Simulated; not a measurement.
A structure of (ZnS)8/(CdS)2 wurtzite (10-10) superlattice on CdS (ZnS held in this type, which need not be the stable form) off equilibrium:

```
CELL_PARAMETERS angstrom
      4.19648     0.00000     0.00000
      0.00000     6.82890     0.00000
      0.00000     0.00000    32.20393
ATOMIC_POSITIONS crystal
  Zn 0.00000 0.00000 0.00000
  S  0.00000 0.37600 0.00000
  Zn 0.50000 0.50000 0.03226
  S  0.50000 0.87600 0.03226
  Zn 0.50000 0.00000 0.09679
  S  0.50000 0.37600 0.09679
  Zn 0.00000 0.50000 0.12905
  S  0.00000 0.87600 0.12905
  Zn 0.00000 0.00000 0.19358
  S  0.00000 0.37600 0.19358
  Zn 0.50000 0.50000 0.22584
  S  0.50000 0.87600 0.22584
  Zn 0.50000 0.00000 0.29037
  S  0.50000 0.37600 0.29037
  Zn 0.00000 0.50000 0.32263
  S  0.00000 0.87600 0.32263
  Zn 0.00000 0.00000 0.38716
  S  0.00000 0.37600 0.38716
  Zn 0.50000 0.50000 0.41942
  S  0.50000 0.87600 0.41942
  Zn 0.50000 0.00000 0.48394
  S  0.50000 0.37600 0.48394
  Zn 0.00000 0.50000 0.51621
  S  0.00000 0.87600 0.51621
  Zn 0.00000 0.00000 0.58073
  S  0.00000 0.37600 0.58073
  Zn 0.50000 0.50000 0.61300
  S  0.50000 0.87600 0.61300
  Zn 0.50000 0.00000 0.67752
  S  0.50000 0.37600 0.67752
  Zn 0.00000 0.50000 0.70979
  S  0.00000 0.87600 0.70979
  Cd 0.00000 0.00000 0.77966
  S  0.00000 0.37600 0.77966
  Cd 0.50000 0.50000 0.81728
  S  0.50000 0.87600 0.81728
  Cd 0.50000 0.00000 0.89251
  S  0.50000 0.37600 0.89251
  Cd 0.00000 0.50000 0.93012
  S  0.00000 0.87600 0.93012
```

The numbers are results of PBE (plane waves to 420 eV, PAW), not measurements. Spin–orbit coupling is left out. Its k-point mesh 6×4×1, Fermi–Dirac width 0.01 eV.

Problem. What forces act on the atoms (eV/Å, in the order given), and what is the pressure?

Solution. 
```
atom     Fx      Fy      Fz
----  -----  ------  ------
Zn1   0.000   0.095  -0.178
S2    0.000  -0.545   1.156
Zn3   0.000   0.180  -0.647
S4    0.000  -0.287  -0.990
Zn5   0.000   0.284   0.625
S6    0.000  -0.240   0.819
Zn7   0.000   0.224  -0.619
S8    0.000  -0.244  -0.813
Zn9   0.000   0.252   0.611
S10   0.000  -0.243   0.800
Zn11  0.000   0.239  -0.608
S12   0.000  -0.244  -0.796
Zn13  0.000   0.245   0.607
S14   0.000  -0.243   0.794
Zn15  0.000   0.243  -0.606
S16   0.000  -0.243  -0.793
Zn17  0.000   0.243   0.606
S18   0.000  -0.243   0.793
Zn19  0.000   0.245  -0.607
S20   0.000  -0.243  -0.794
Zn21  0.000   0.239   0.608
S22   0.000  -0.244   0.796
Zn23  0.000   0.252  -0.611
S24   0.000  -0.243  -0.800
Zn25  0.000   0.224   0.619
S26   0.000  -0.244   0.813
Zn27  0.000   0.284  -0.625
S28   0.000  -0.240  -0.819
Zn29  0.000   0.180   0.647
S30   0.000  -0.287   0.990
Zn31  0.000   0.095   0.178
S32   0.000  -0.545  -1.156
Cd33  0.000   0.195   0.835
S34   0.000   0.266  -0.343
Cd35  0.000   0.018   0.061
S36   0.000   0.050   0.198
Cd37  0.000   0.018  -0.061
S38   0.000   0.050  -0.198
Cd39  0.000   0.195  -0.835
S40   0.000   0.266   0.343
```

Pressure: -3.13 GPa.
